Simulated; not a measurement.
Consider CsPbBr$_{3}$ in the cubic perovskite structure (space group Pm-3m, No. 221; a = 5.872 Å).

Levels (PAW): PBEsol (420 eV, no spin-orbit coupling); r2SCAN (500 eV, no spin-orbit coupling).

Its gap is 1.43 eV with PBEsol and 1.89 eV with r2SCAN.

Perturbation: hydrostatic tension (pressure −2 GPa).

With PBEsol the gap becomes 1.86 eV.

**Question.** If the r2SCAN correction stayed the same, what would the r2SCAN gap be, and what does the r2SCAN run give?

**Answer.** A rigid correction of +0.46 eV gives 2.32 eV. The r2SCAN run gives 2.35 eV, so the two effects roughly add.

Single points use the geometry relaxed with PBEsol. Spin-orbit coupling, missing from the scalar runs, can matter with Pb. Load acts through the strain it causes; cell and atoms are relaxed under it. Whether these cells are dynamically stable was not tested. Many cubic perovskites are stable only at high temperature; tilts and polar distortions were not tested. This is not the structure that CsPbBr3 has at room temperature and ambient pressure.
